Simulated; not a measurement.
```
CELL_PARAMETERS angstrom
      5.33785    -0.05413     0.38466
     -0.10180    10.01089    -0.01491
      0.72562    -0.01558    10.21328
ATOMIC_POSITIONS crystal
  Hf 0.53714 0.39738 0.14832
  Hf 0.54090 0.38918 0.64959
  Si 0.56127 0.89428 0.13884
  Hf 0.51866 0.90564 0.66965
  Hf 0.95960 0.36782 0.37883
  Hf 0.96055 0.33790 0.87573
  Hf 0.96244 0.86501 0.40734
  Si 0.92696 0.86150 0.90372
  Hf 0.44672 0.14448 0.37791
  Hf 0.43021 0.11641 0.89842
  Hf 0.48080 0.65688 0.37756
  Hf 0.49132 0.64794 0.88178
  Hf 0.01132 0.09880 0.16531
  Si 0.05834 0.13271 0.63003
  Hf 0.04224 0.61827 0.13891
  Hf 0.06355 0.60543 0.66254
  O  0.88221 0.47056 0.04041
  O  0.87815 0.48172 0.54480
  O  0.86398 0.95852 0.05159
  O  0.86775 0.00411 0.58043
  O  0.71605 0.50266 0.28654
  O  0.73050 0.49275 0.78961
  O  0.65960 0.99086 0.27296
  O  0.67185 0.96859 0.83649
  O  0.13942 0.02885 0.32726
  O  0.17169 0.96245 0.82150
  O  0.21928 0.51979 0.28656
  O  0.23252 0.47947 0.78934
  O  0.37477 0.01014 0.07902
  O  0.33467 0.03875 0.56629
  O  0.37619 0.53088 0.04169
  O  0.38798 0.52351 0.53950
  O  0.26896 0.26266 0.24855
  O  0.26906 0.22241 0.74027
  O  0.35120 0.78739 0.23611
  O  0.36198 0.72546 0.72520
  O  0.10822 0.20965 0.99695
  O  0.12236 0.23715 0.50000
  O  0.12249 0.74030 0.97331
  O  0.14273 0.73131 0.49539
  O  0.60778 0.27036 0.98097
  O  0.62726 0.27516 0.48524
  O  0.63706 0.77580 0.01270
  O  0.62470 0.79628 0.50065
  O  0.76765 0.24630 0.24361
  O  0.81147 0.22086 0.72861
  O  0.83192 0.74648 0.26610
  O  0.84652 0.74920 0.77984
```

Level of theory: PBE (plane waves to 420 eV, PAW). Spin–orbit coupling is left out; PBE gaps are too small against experiment. Its k-point mesh 4×2×2, Fermi–Dirac width 0.01 eV.

Give the composition and order of this alloy cell, and its volume, bond lengths and gap.

A 48-atom cell of (Hf,Si)O2 started in the polar orthorhombic (Pca2_1) structure, site fractions Hf 0.812, Si 0.188, short-range order -0.03 among the nearest mixed sites of the first mixed sublattice (0 is random, a negative value favours unlike neighbours), space group P1 at the end, its cell sheared by up to 8° against the end member's.
* **volume per atom**: 11.31 Å³
* **Hf–O bonds (within 1.22 times the sum of covalent radii)**: 2.178 Å on average, from 1.961 to 2.737 (91)
* **O–Si bonds (within 1.22 times the sum of covalent radii)**: 1.806 Å on average, from 1.688 to 1.962 (16)
* **check of the structure type**: not passed: over a tenth of the atoms count other neighbours than the ideal type within 1.2 times their shortest bond (scaled by covalent radii), so no mixing enthalpy is given
* **PBE gap over the mesh and listed points off it**: 3.68 eV
